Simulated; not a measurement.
rock salt MgO, (110) cell, strained to ZnO (held in plane at the lattice of ZnO): strain +1.80 and +1.80 % in plane, -0.65 % along the normal after relaxing.

```xyz
4
Lattice="3.0618 0.0000 0.0000 0.0000 4.3300 0.0000 0.0000 0.0000 2.9881" Properties=species:S:1:pos:R:3 pbc="T T T"
Mg     0.0000     0.0000     0.0000
O      0.0000     2.1650     0.0000
Mg     1.5309     2.1650     1.4941
O      1.5309     0.0000     1.4941
```

Values marked by level come from PBE (plane waves to 420 eV, PAW); r2SCAN (plane waves to 500 eV, PAW); PBE with spin-orbit coupling (plane waves to 420 eV, PAW); HSE06 (plane waves to 420 eV, PAW); HSE06 with spin-orbit coupling (plane waves to 420 eV, PAW). Geometries and values that name no level are of the first. Values not marked SOC have no spin–orbit coupling; PBE gaps are too small against experiment. Its k-point mesh 10×7×10, Fermi–Dirac width 0.01 eV. HSE06 ran on meshes of its own (7×5×7, 6×4×6); its edges and gaps are taken over the mesh and over extra points off it, mostly where PBE has its edges.

All levels ran on one geometry.

| level | mesh | gap (eV) | valence edge over the mean potential (eV) | conduction edge (eV) |
|---|---|---|---|---|
| PBE | 10×7×10 | 4.11 | 4.70 | 8.81 |
| r2SCAN | 10×7×10 | 4.97 | 4.30 | 9.26 |
| HSE06 | 7×5×7 | ___ | ___ | ___ |
| PBE+SOC | 10×7×10 | 4.10 | 4.70 | 8.81 |
| HSE06+SOC | 6×4×6 | ___ | ___ | ___ |

### Question
Fill in the missing entries.

### Answer

- HSE06, gap (eV): 5.79
- HSE06, valence edge over the mean potential (eV): 3.47
- HSE06, conduction edge (eV): 9.26
- HSE06+SOC, gap (eV): 5.79
- HSE06+SOC, valence edge over the mean potential (eV): 3.47
- HSE06+SOC, conduction edge (eV): 9.26
